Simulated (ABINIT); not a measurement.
## Quick settings and what they miss: CdS (P6_3mc, 4 atoms in the cell)

Self-consistent single point.

```yaml
crystal:
  lattice:
    - [4.14174, 0.00000, 0.00000]
    - [-2.07087, 3.58685, 0.00000]
    - [0.00000, 0.00000, 6.73555]
  atoms:
    - { symbol: Cd, position: [0.66667, 0.33333, 0.50022] }
    - { symbol: Cd, position: [0.33333, 0.66667, 0.00022] }
    - { symbol: S, position: [0.66667, 0.33333, 0.87678] }
    - { symbol: S, position: [0.33333, 0.66667, 0.37678] }
```

Level of theory: PBE, PAW (JTH v2.0 PBE PAW) (plane waves; ABINIT).

Base settings: pseudos = [Cd.GGA_PBE-JTH.xml, S.GGA_PBE-JTH.xml]; ecut = 42 Ry; pawecutdg = 84 Ry; pawxcdev = 0; occopt = 1; ngkpt = 6 6 4; nshiftk = 1; shiftk = 0 0 0; potentials = JTH v2.0 PBE PAW; nband = 20; kptopt = 1; nstep = 50.

Tight run (finer mesh or higher cutoff; not a proven limit): ecut: 42 Ry → 58 Ry; pawecutdg: 84 Ry → 116 Ry; ngkpt: 6 6 4 → 9 9 6; tolvrs: 1e-12 → default; toldfe: default → 3.7e-11 Ha. It gave top of the valence band (on the code's own zero) 3.50 eV; gap on the k-point mesh 1.19 eV; pressure 2.25 GPa; largest force (vector length) 0.001 eV/Å.

Quick runs, as changes from the base:
- A: the base itself
- B: ngkpt: 6 6 4 → 4 4 4
- C: ecut: 42 Ry → 30 Ry; pawecutdg: 84 Ry → 60 Ry; ngkpt: 6 6 4 → 4 4 4
- D: ecut: 42 Ry → 26 Ry; pawecutdg: 84 Ry → 52 Ry; ngkpt: 6 6 4 → 3 3 3

Gaps are read on each run's own mesh, which may miss the band edges.

The count of work is k-points × plane waves × bands × iterations; it is no time. Core times come from one kind of shared machine and are given to one figure; runs under 30 s give none.

The starting cell comes from a database of computed structures (which also holds hypothetical and non-ambient phases and stackings), without a prior relaxation at this level. Its lattice was rescaled by a random factor within 2.5 % of one.

```tsv
run	pressure less tight (GPa)	largest miss in a force vector (eV/Å)	gap on the mesh less tight (eV)	count of work / tight	core time / tight (rough)
A	0.12	0.001	-0.001	0.31	0.4
B	0.21	0.013	-0.006	0.18	0.3
C	0.08	0.006	-0.008	0.11	0.2
D	-0.30	0.044	-0.023	0.048	0.2
```

Left out of this page: 2 runs of the series outside the window shown, repeating another row's setting, or not comparable.
